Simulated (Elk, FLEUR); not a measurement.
## Code comparison for SmMnSi (P4/nmm, 6 atoms in the cell)

Self-consistent single point.

```yaml
crystal:
  lattice:
    - [3.97197, 0.00000, 0.00000]
    - [0.00000, 3.97197, 0.00000]
    - [0.00000, 0.00000, 7.33290]
  atoms:
    - { symbol: Sm, position: [0.00000, 0.50000, 0.32730], spin: 5.0 }
    - { symbol: Sm, position: [0.50000, 0.00000, 0.67270], spin: 5.0 }
    - { symbol: Mn, position: [0.00000, 0.00000, 0.00000], spin: 4.0 }
    - { symbol: Mn, position: [0.50000, 0.50000, 0.00000], spin: 4.0 }
    - { symbol: Si, position: [0.00000, 0.50000, 0.80864] }
    - { symbol: Si, position: [0.50000, 0.00000, 0.19136] }
```
(The spins are starting values, not results.)

All programs got the same cell, k-point mesh and kind of occupations, and the same starting moments (in FLEUR's words: jspins = 2; fermiSmearingEnergy = 0.00499791 Htr; mesh (inpgen div1-3) = 5 5 3); potentials, basis and cutoffs are each program's usual ones.

```csv
code,model,size of the net moment (μB/atom),cutoff
FLEUR,"LDA (Perdew-Zunger), all-electron FLAPW (FLEUR), scalar-relativistic valence",2.53,Kmax 4.1 1/bohr
Elk,"LDA (PW92), all-electron FP-LAPW, Elk's shipped species files, APW+lo basis with extra local orbitals",2.57,rgkmax 8
```

The spread over the programs that give each value: size of the net moment within 0.04 μB/atom.

The starting cell comes from a database of computed structures (which also holds hypothetical and non-ambient phases and stackings), without a prior relaxation at this level. On FLEUR's run: Spin-orbit coupling is off. The magnetic order is the one reached from the typed start; others were not searched systematically. With U or open f shells several self-consistent states can exist. The f electrons are in the valence without U or exact exchange, which can misplace them near the Fermi level. Spin-orbit terms, which matter for f shells, are left out. Values depend on the basis (sphere radii, cutoffs, local orbitals), which need not be converged.

**Question.** Why do the programs differ, and what cannot be compared?

**Answer.** Both programs treat all electrons, so pseudopotentials play no part. Differences of this kind can come from what each basis and cutoff leave unconverged, from the treatment of relativity and from the two parametrisations of the LDA (Perdew-Zunger and PW92). The zero of the Fermi level follows each program's conventions, so Fermi levels cannot be compared directly. All-electron total energies share their zero, but small relative differences in basis or relativity shift them by much on the scale of chemistry. The usual bases taken here (sphere radii, linearisation, local orbitals, empty states) were not tested for convergence, so neither value is a reference for the other. Site moments depend on each program's spheres or projections; the total moment of the cell does not.

Left out of this page: unnamed code (with a known weakness of the program); Quantum ESPRESSO and GPAW (failed or unconverged).
